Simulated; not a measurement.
Subject: the surface energy of the W(111) slab, the mean of its two faces. Reaction: 21 W (bcc) → cell A.

Cell A: a slab of W (bcc, Im-3m) cut along (111), 21 atoms, hexagonal cell of 4.50 Å (17.6 Å²), symmetry P-3m1, 17.8 Å thick under 17 Å of vacuum, in-plane vectors held at the crystal's; planes from bottom to top: W × 21; all atoms within 0.5 Å of the crystal's sites, so no reconstruction; spin state with PBE: run without spin, k-point mesh 12×12×1.
```
CELL_PARAMETERS angstrom
      4.50262     0.00000     0.00000
      2.25131     3.89939     0.00000
      0.00000     0.00000    34.38188
ATOMIC_POSITIONS crystal
  W  0.33333 0.33333 0.24056
  W  0.66667 0.66667 0.26159
  W  0.00000 0.00000 0.28222
  W  0.33333 0.33333 0.31336
  W  0.66667 0.66667 0.33879
  W  0.00000 0.00000 0.36611
  W  0.33333 0.33333 0.39321
  W  0.66667 0.66667 0.42011
  W  0.00000 0.00000 0.44641
  W  0.33333 0.33333 0.47331
  W  0.66667 0.66667 0.50000
  W  0.00000 0.00000 0.52669
  W  0.33333 0.33333 0.55359
  W  0.66667 0.66667 0.57989
  W  0.00000 0.00000 0.60679
  W  0.33333 0.33333 0.63389
  W  0.66667 0.66667 0.66121
  W  0.00000 0.00000 0.68664
  W  0.33333 0.33333 0.71778
  W  0.66667 0.66667 0.73841
  W  0.00000 0.00000 0.75944
```

Reference: W (bcc, Im-3m), 1 atom in the cell, a perfect crystal on lattice vectors that match the other cells'; spin state with PBE: run without spin, k-point mesh 12×12×50 on the run's own vectors.

Computed with an electronic-structure code (plane waves, PAW), its PAW set soft_1, cutoff 420 eV. The structures are at rest with PBE, within the held lattices. Neutral cells; Fermi-Dirac smearing of at most 0.10 eV in the solids, energies taken to zero width. Larger cells are relaxed from a start prepared with the learned potential CHGNet till forces fall under 0.03 eV/Å, which some starts already meet. A dispersion term (D3(BJ), or D4 for r2SCAN) was computed beside these levels and is taken off wherever the name lacks it. No zero-point or thermal terms. Cells are local rest points, mostly with their start's symmetry. Spin-orbit coupling is left out. No correction for cell size.

Estimate the value that PBE returns for this input.

3.54 J/m², for 21 W (bcc) → cell A.

The program is a code for electronic structure.
